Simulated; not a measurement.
(Si)3/(GaP)1 zinc blende (110) superlattice on Si

A (110) superlattice of 3 layers of Si and 1 of GaP (both in the zinc blende type), in-plane lattice that of Si; the cell holds Si6Ga1P1.

Computed with PBE (plane waves to 420 eV, PAW). Spin–orbit coupling is left out; PBE gaps are too small against experiment. Its k-point mesh 6×5×3, Fermi–Dirac width 0.01 eV.

The period is 7.76 Å. The in-plane lattice vector is 3.869 Å and the strain of bulk GaP held on this lattice, in plane and along the normal comes out as -0.63 and -0.70 %, then +0.36 %. The PBE gap of the superlattice over the mesh and listed points off it comes out as 0.51 eV.

```yaml
crystal:
  lattice:
    - [3.86904, 0.00000, 0.00000]
    - [0.00000, 5.46735, 0.00000]
    - [0.00000, 0.00000, 7.75924]
  atoms:
    - { symbol: Si, position: [0.00000, 0.00043, 0.99996] }
    - { symbol: Si, position: [0.50000, 0.24854, 0.99965] }
    - { symbol: Si, position: [0.50000, 0.48845, 0.24923] }
    - { symbol: Si, position: [0.00000, 0.73852, 0.24923] }
    - { symbol: Si, position: [0.00000, 0.00043, 0.49849] }
    - { symbol: Si, position: [0.50000, 0.24854, 0.49880] }
    - { symbol: Ga, position: [0.50000, 0.50698, 0.74923] }
    - { symbol: P, position: [0.00000, 0.76810, 0.74923] }
```
